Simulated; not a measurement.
Start from GaN (space group P4_2/mnm, No. 136; a = 5.470 Å, c = 3.183 Å; a hypothetical phase, not in the database extracts checked). Axes: x, y, z lie along a, b, c of the conventional cell.

Levels (PAW): PBEsol (420 eV, no SOC); HSE06 (420 eV, no SOC).

Its gap is 1.87 eV with PBEsol and 3.18 eV with HSE06.

Modification: tensile biaxial strain of 1.17 % in the plane normal to [001], as in epitaxy on a mismatched substrate; the out-of-plane cell vector and the atoms relax.

With PBEsol the gap becomes 1.82 eV.

Problem. If the HSE06 correction stayed the same, what would the HSE06 gap be, and what does the HSE06 run give?

Solution. A rigid correction of +1.31 eV gives 3.13 eV. The HSE06 run gives 3.11 eV, so the two effects roughly add. The HSE06 runs used different k-meshes (4×4×6 unstrained, 4×4×8 strained), so the small remaining difference may be numerical.

Single points use the geometry relaxed with PBEsol. The hybrid gap comes from the SCF mesh plus the semilocal run's edge points and a few special points and is an upper bound. Stability against distortions was not tested.
